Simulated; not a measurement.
Bader charge (e) of the atoms of the slab's upper half, from the top down, for a constructed model of the (0001) surface of hcp Ru, a layer of W in place of the third plane (bottom of the slab: a bare face, its two planes held).

Level of theory: PBE (plane waves to 420 eV, PAW).

Slab: 6 atoms, 10.9 Å thick at the start with caps and adatoms (thin: gaps and levels are the slab's own); k 16x16x1, smearing 0.1 eV, dipole-corrected; 2 atoms held, the rest relaxed; symmetry of the start imposed; no spin, no spin-orbit, no U. In PBE it lies 0.30 eV a 1x1 cell over the lowest computed structure of the same composition (a layer of W in place of the second plane).

Problem. The atoms and their depths (Å) are Ru6 0.00, Ru5 2.07, W4 4.34. Give the Bader charge (e) of each.

Solution. Ru6 -0.06, Ru5 -0.13, W4 0.39.
